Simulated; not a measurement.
Starting structure for the (321) surface of fcc Pd in its 1x1 cell, outermost plane spacing 0.53 Å in the ideal cut.

```
CELL_PARAMETERS angstrom
      4.83001     0.00000     0.00000
     -1.61000     6.02409     0.00000
      0.00000     0.00000    26.50000
ATOMIC_POSITIONS crystal
  Pd 0.42857 0.78571 0.31108
  Pd 0.85714 0.57143 0.33096
  Pd 0.28571 0.35714 0.35085
  Pd 0.71429 0.14286 0.37074
  Pd 0.14286 0.92857 0.39062
  Pd 0.57143 0.71429 0.41051
  Pd 0.00000 0.50000 0.43040
  Pd 0.42857 0.28571 0.45028
  Pd 0.85714 0.07143 0.47017
  Pd 0.28571 0.85714 0.49006
  Pd 0.71429 0.64286 0.50994
  Pd 0.14286 0.42857 0.52983
  Pd 0.57143 0.21429 0.54972
  Pd 0.00000 0.00000 0.56960
  Pd 0.42857 0.78571 0.58949
  Pd 0.85714 0.57143 0.60938
  Pd 0.28571 0.35714 0.62926
  Pd 0.71429 0.14286 0.64915
  Pd 0.14286 0.92857 0.66904
  Pd 0.57143 0.71429 0.68892
```

All values below come from PBE (plane waves to 420 eV, PAW).

Set-up: 20 atoms, 10.0 Å thick at the start (thin: gaps and levels are the slab's own); mesh 8x6x1; 0.1 eV smearing; dipole correction on; all atoms relaxed; symmetry of the start imposed; no spin, no spin-orbit, no U.

### Question
Which atoms move most when this structure relaxes, how far, and what energy is gained?

### Answer
the energy falls by 0.16 eV. Moves over a fifth of the largest (Å, atoms counted from 1):

```
atom     Δx     Δy     Δz
----  -----  -----  -----
Pd1    0.02  -0.07   0.14
Pd20  -0.02   0.07  -0.14
Pd2    0.00  -0.02   0.06
Pd19   0.00   0.02  -0.06
Pd4    0.00  -0.02  -0.05
Pd5   -0.03   0.02  -0.04
Pd16   0.03  -0.02   0.04
Pd17   0.00   0.02   0.05
Pd6   -0.01   0.01   0.04
Pd15   0.01  -0.01  -0.04
```

Path of the relaxation:

| step | E − E_final (eV) | largest force component (eV/Å) |
|---|---|---|
| 1 | 0.156 | 0.638 |
| 2 | 0.026 | 0.365 |
| 3 | 0.000 | 0.034 |
| 4 | 0.000 | 0.008 |
